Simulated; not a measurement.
Consider interstitial H in ZrC (Fm-3m), neutral cell. The step: a direct jump of one H atom; the atom moves 1.28 Å along (-0.27, 0.00, 0.00) of the unit cell; the moving atom starts with neighbours C at 1.15; 3 Zr at 2.02 Å and ends with C at 1.15; 3 Zr at 2.02 Å. A PBE band (plane-wave PAW, a 2×2×2 k-point mesh shifted by half a step, 64 host sites, 32 SCF runs with any check of the saddle's order, static, no finite-size correction) gives a forward barrier of 0.26 eV. The saddle point's order was not checked, and it lies on a symmetry element of the cell, where a band can be held. Sites that were not tried may lie lower.

Single points at the band's start and saddle point can refine it. Rough cost of one point, in units of the band's mean SCF on the same machine:

```csv
Level,Cost of one point
"PBE, a 3×3×3 k-point mesh shifted by half a step",about 3
"r2SCAN at 500 eV, a 2×2×2 k-point mesh shifted by half a step",about 2
```

Q: Which of these move the barrier by more than 0.1 eV, and how far does each move it?

A: Not one does. PBE, a 3×3×3 k-point mesh shifted by half a step: 0.00 eV; r2SCAN at 500 eV, a 2×2×2 k-point mesh shifted by half a step: -0.01 eV. Each functional is compared with PBE at the same k-points.

The program is an electronic-structure code.
